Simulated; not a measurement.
# The (221) surface of bcc Fe, ferromagnetic in its 1x1 cell, outermost plane spacing 0.47 Å in the ideal cut

Computed with PBE (plane waves to 420 eV, PAW).

Model: 23-atom slab, 10.4 Å thick at the start (thin: gaps and levels are the slab's own), 10x6x1 mesh, Fermi-Dirac 0.1 eV, dipole correction, all atoms relaxed; held to the part of the start's symmetry that mesh and held atoms allow; spin-polarised, no spin-orbit, no U.

| Item | Result |
|---|---|
| surface energy (mean of both faces) | 2.72 J/m^2 |
| surface energy before relaxation | 2.79 J/m² |
| work function of the top face | 4.17 eV |
| energy released by relaxation | 0.19 eV |
| magnetic moment of the cell | 54.57 μB |
| cost | about 50 core-minutes (a rough figure) |
